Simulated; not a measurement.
The starting structures come from a database of crystals and need not be the phases stable at ambient conditions.

 Where the default PAW files enter, the runs use the earlier of the program's two default sets.

By PBEsol, the system below comes out a metal.

```xyz
8
Lattice="6.3678 0.0000 0.0000 0.5340 6.3453 0.0000 2.4786 2.2788 2.1088" Properties=species:S:1:pos:R:3 pbc="T T T"
Co     6.2821     4.7952     0.5323
Co     3.0982     3.8289     1.5765
Co     2.1307     5.8523     0.5272
Co     7.2497     2.7718     1.5816
Co     2.8359     1.6268     0.5221
Co     6.5444     6.9972     1.5867
Si     4.3375     5.9393     1.5816
Si     5.0428     2.6848     0.5272
```

Space group of this cell: P6_3/mmc. The cell is taken as given; by PBEsol its mean pressure is -12.7 GPa.

The current flows along the normal of the first two printed cell vectors, the (111) plane of the conventional cell. The run is non-magnetic (no spin polarisation), though a compound this rich in cobalt may well be ferromagnetic, which would change the conductance and the pressure. No spin-orbit coupling; the value is a mean over 0.1 eV about the Fermi level.

Question: Predict the ballistic conductance per area from PBEsol run with an electronic-structure code.

Answer: 0.74 × 10¹⁵ S/m² for both spins.
